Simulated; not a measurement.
Effect of 1 layer on BaGaSnH

Take BaGaSnH (space group P3m1, No. 156; a = 4.555 Å, c = 5.243 Å) as the base.

It is then changed as follows: a free-standing slab of 1 layer (4 atoms, 4 a layer) is cut normal to the stacking axis, with 15 Å of vacuum and the in-plane cell relaxed.

Level of theory: PBE-D3(BJ), PAW, 420 eV (no SOC). Γ-centred 9×9×1 mesh, Fermi–Dirac width 0.05 eV, for the changed cell.

```csv
quantity,base,changed,shift
layer's space group (with vacuum),–,P3m1 (No. 156),–
shortest interatomic distance,173.7 pm,263.0 pm,+89.3 pm
band gap,0.26 eV,0.19 eV,-0.07 eV
gap character,–,"indirect, Γ → K",–
electron mass (in plane),–,0.24 mₑ (at K),–
"valence-band top at Γ (three highest levels, from the VBM)",–,"0.00, 0.00, -1.68 eV",–
excess energy per area of both faces (slab less bulk energy over the cell's area: twice a surface energy),–,1.68 J/m²,–
in-plane lattice parameter a,455.5 pm,447.3 pm,-8.2 pm
```

Final structure:

```
BaGaSnH
1.0
    4.47257     0.00000     0.00000
    2.23628     3.87336     0.00000
    0.00000     0.00000    17.85811
Ba H Ga Sn
1 1 1 1
Direct
  0.33333   0.33333   0.43387
  0.00000   0.00000   0.39076
  0.00000   0.00000   0.56708
  0.66667   0.66667   0.59502
```

Slab and bulk use different k-meshes, which limits the precision of the excess energy. Effective masses come from finite differences of ±0.01 Å⁻¹. No phonon test of stability was made. The zero or small gap of BaGaSnH can change with the level of theory.
